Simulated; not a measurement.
# AlAs: response to strain

Start from AlAs in the zinc blende structure (space group F-43m, No. 216; a = 5.6743 Å). Axes: x, y, z lie along the cube axes.

Strains are applied to the cell and any free atomic positions relax; under biaxial strain the out-of-plane vector relaxes too.

Calculations: PBEsol, PAW, 420 eV (scalar-relativistic without spin-orbit coupling), earlier PAW set.

Candidates:
(a) biaxial strain +4.88 %, plane normal [001], relaxed out of plane
(b) biaxial strain +1.01 %, plane normal [110], relaxed out of plane
(c) isotropic strain −3.88 %

Before the change:

```
Quantity    Value
--------  -------
Band gap  1.34 eV
```

Task: Order them by band gap, highest first.

Result: (b) biaxial strain +1.01 %, plane normal [110], relaxed out of plane (1.27 eV), (c) isotropic strain −3.88 % (1.12 eV), (a) biaxial strain +4.88 %, plane normal [001], relaxed out of plane (0.87 eV)

A biaxial case was relaxed in a doubled cell and then solved in the primitive one. No phonon test of stability was made.
